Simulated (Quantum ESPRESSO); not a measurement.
# Quantum ESPRESSO run on LiMg (Cm, 6 atoms in the cell): self-consistent single point

Computed with PBEsol, SSSP 1.1.2 efficiency (PBE) pseudopotentials (plane waves; Quantum ESPRESSO 7.5).

Input as run:

```fortran
&CONTROL
 calculation = 'scf'
 prefix = 'limg'
 outdir = './out'
 pseudo_dir = './'
 tprnfor = .true.
 tstress = .true.
/
&SYSTEM
 ibrav = 0
 nat = 6
 ntyp = 2
 ecutwfc = 40
 ecutrho = 320
 occupations = 'smearing'
 smearing = 'fermi-dirac'
 degauss = 0.0099958
 input_dft = 'pbesol'
/
&ELECTRONS
 conv_thr = 1.0d-10
 mixing_beta = 0.5
/
ATOMIC_SPECIES
Li     6.9400  li_pbe_v1.4.uspp.F.UPF
Mg    24.3050  Mg.pbe-n-kjpaw_psl.0.3.0.UPF
ATOMIC_POSITIONS {crystal}
Li    0.3884900000    0.3884900000    0.2770500000
Li    0.6672400000    0.6672400000    0.3346300000
Li    0.0541800000    0.0541800000    0.6084200000
Mg    0.0025000000    0.0025000000    0.0088700000
Mg    0.3331800000    0.3331800000    0.6608800000
Mg    0.7210900000    0.7210900000    0.9434800000
K_POINTS {automatic}
7 7 3  0 0 0
CELL_PARAMETERS {bohr}
  10.6133160769    -2.9739470400     0.0000000000
  10.6133160769     2.9739470400     0.0000000000
  -4.0722596431     0.0000000000    13.4192985897
```

Log, with long lists cut:

```
     file Mg.pbe-n-kjpaw_psl.0.3.0.UPF: wavefunction(s)  3S renormalized

     Message from routine setup:
     using ibrav=0 with symmetry is DISCOURAGED, use correct ibrav instead
     G-vector sticks info
     --------------------
     sticks:   dense  smooth     PW     G-vecs:    dense   smooth      PW
     Sum        1605     793    255                81863    28879    5419

     bravais-lattice index     =            0
     lattice parameter (alat)  =      11.0221  a.u.
     unit-cell volume          =     847.1184 (a.u.)^3
     number of atoms/cell      =            6
     number of atomic types    =            2
     number of electrons       =        15.00
     number of Kohn-Sham states=           12
     kinetic-energy cutoff     =      40.0000  Ry
     charge density cutoff     =     320.0000  Ry
     scf convergence threshold =      1.0E-10
     mixing beta               =       0.5000
     number of iterations used =            8  plain     mixing
     Exchange-correlation= PBESOL
                           (   1   4  10   8   0   0   0)

     crystal axes: (cart. coord. in units of alat)
               a(1) = (   0.962912  -0.269817   0.000000 )
               a(2) = (   0.962912   0.269817   0.000000 )
               a(3) = (  -0.369463   0.000000   1.217489 )

     reciprocal axes: (cart. coord. in units 2 pi/alat)
               b(1) = (  0.519258 -1.853111  0.157576 )
               b(2) = (  0.519258  1.853111  0.157576 )
               b(3) = ( -0.000000  0.000000  0.821362 )

     ./li_pbe_v1.4.uspp.F.UPF
     Pseudo is Ultrasoft, Zval =  3.0
     Using radial grid of  751 points,  5 beta functions with:
     Q(r) pseudized with 10 coefficients,  rinner =    1.150   1.150   1.150

     ./Mg.pbe-n-kjpaw_psl.0.3.0.UPF
     Pseudo is Projector augmented-wave + core cor, Zval =  2.0
     Shape of augmentation charge: PSQ
     Using radial grid of 1129 points,  4 beta functions with:
     Q(r) pseudized with 0 coefficients

     atomic species   valence    mass     pseudopotential
     Li                3.00     6.94000     Li( 1.00)
     Mg                2.00    24.30500     Mg( 1.00)

      2 Sym. Ops. (no inversion) found

   Cartesian axes

     site n.     atom                  positions (alat units)
         1        Li     tau(   1) = (   0.6458035   0.0000000   0.3373054  )
         2        Li     tau(   2) = (   1.1613531   0.0000000   0.4074085  )
         3        Li     tau(   3) = (  -0.1204475   0.0000000   0.7407449  )
         4        Mg     tau(   4) = (   0.0015374   0.0000000   0.0107991  )
         5        Mg     tau(   5) = (   0.3974752   0.0000000   0.8046144  )
         6        Mg     tau(   6) = (   1.0401112   0.0000000   1.1486769  )

     number of k points=    44  Fermi-Dirac smearing, width (Ry)=  0.0100
                       cart. coord. in units 2pi/alat
        k(    1) = (   0.0000000   0.0000000   0.0000000), wk =   0.0136054
        k(    2) = (   0.0000000   0.0000000   0.2737875), wk =   0.0272109
        k(    3) = (   0.0741798   0.2647301   0.0225108), wk =   0.0544218
   [... 41 lines left out ...]

     Dense  grid:    81863 G-vectors     FFT dimensions: (  64,  64,  80)

     Smooth grid:    28879 G-vectors     FFT dimensions: (  45,  45,  60)

     Initial potential from superposition of free atoms

     starting charge      13.6450, renormalised to      15.0000

     Self-consistent Calculation

     iteration #  1     ecut=    40.00 Ry     beta= 0.50
     Davidson diagonalization with overlap
     ethr =  1.00E-02,  avg # of iterations =  2.2

     total energy              =    -141.26878512 Ry
     estimated scf accuracy    <       0.51900987 Ry

     iteration #  2     ecut=    40.00 Ry     beta= 0.50
     Davidson diagonalization with overlap
     ethr =  3.46E-03,  avg # of iterations =  2.5

     total energy              =    -141.35434017 Ry
     estimated scf accuracy    <       0.41715980 Ry

     iteration #  3     ecut=    40.00 Ry     beta= 0.50
     Davidson diagonalization with overlap
     ethr =  2.78E-03,  avg # of iterations =  1.2

     total energy              =    -141.40713082 Ry
     estimated scf accuracy    <       0.01733798 Ry

   [... 8 blocks of this kind left out ...]

     iteration # 12     ecut=    40.00 Ry     beta= 0.50
     Davidson diagonalization with overlap
     ethr =  4.45E-11,  avg # of iterations =  8.7

     total energy              =    -141.41313380 Ry
     estimated scf accuracy    <          2.9E-10 Ry

     iteration # 13     ecut=    40.00 Ry     beta= 0.50
     Davidson diagonalization with overlap
     c_bands:  4 eigenvalues not converged
     c_bands:  4 eigenvalues not converged
     c_bands:  3 eigenvalues not converged
     c_bands:  2 eigenvalues not converged
     c_bands:  3 eigenvalues not converged
     ethr =  1.94E-12,  avg # of iterations = 11.7

     End of self-consistent calculation

          k = 0.0000 0.0000 0.0000 (  3587 PWs)   bands (ev):

   -43.4434 -43.4333 -43.4258  -3.5185  -0.7792   0.1202   1.1275   1.2352
     1.9452   3.3933   5.9207   6.8466

          k = 0.0000 0.0000 0.2738 (  3581 PWs)   bands (ev):

   -43.4434 -43.4333 -43.4258  -3.4068  -1.5661   0.8765   1.1017   1.6181
     2.4473   3.8572   4.4730   5.0677

   [... 42 blocks of this kind left out ...]

     the Fermi energy is     2.3614 ev

!    total energy              =    -141.41313380 Ry
     estimated scf accuracy    <          4.5E-11 Ry
     smearing contrib. (-TS)   =      -0.01179040 Ry
     internal energy E=F+TS    =    -141.40134341 Ry

     The total energy is F=E-TS. E is the sum of the following terms:
     one-electron contribution =     -26.71824118 Ry
     hartree contribution      =      12.18741144 Ry
     xc contribution           =     -14.60163996 Ry
     ewald contribution        =     -20.92270625 Ry
     one-center paw contrib.   =     -91.34616746 Ry

     convergence has been achieved in  13 iterations

     Forces acting on atoms (cartesian axes, Ry/au):

     atom    1 type  1   force =    -0.00037761    0.00000000   -0.00197723
     atom    2 type  1   force =     0.00143394    0.00000000    0.00117217
     atom    3 type  1   force =    -0.00157869    0.00000000   -0.00025892
     atom    4 type  2   force =    -0.00058849    0.00000000    0.00148926
     atom    5 type  2   force =     0.00103525    0.00000000    0.00293145
     atom    6 type  2   force =     0.00007560    0.00000000   -0.00335673

     Total force =     0.005792     Total SCF correction =     0.000005

          total   stress  (Ry/bohr**3)                   (kbar)     P=        1.31
   0.00003869   0.00000000   0.00000432            5.69        0.00        0.64
  -0.00000000  -0.00000442   0.00000000           -0.00       -0.65        0.00
   0.00000432   0.00000000  -0.00000759            0.64        0.00       -1.12

   JOB DONE.
```

The run converged in 13 iterations. The off-diagonal (shear) stress in the log shouldn't be relied on: shear stresses with PAW files have a known fault in this code.

The starting cell comes from a database of computed structures (which also holds hypothetical and non-ambient phases and stackings), without a prior relaxation at this level.

Cost on one core of a shared machine: roughly 60 s.
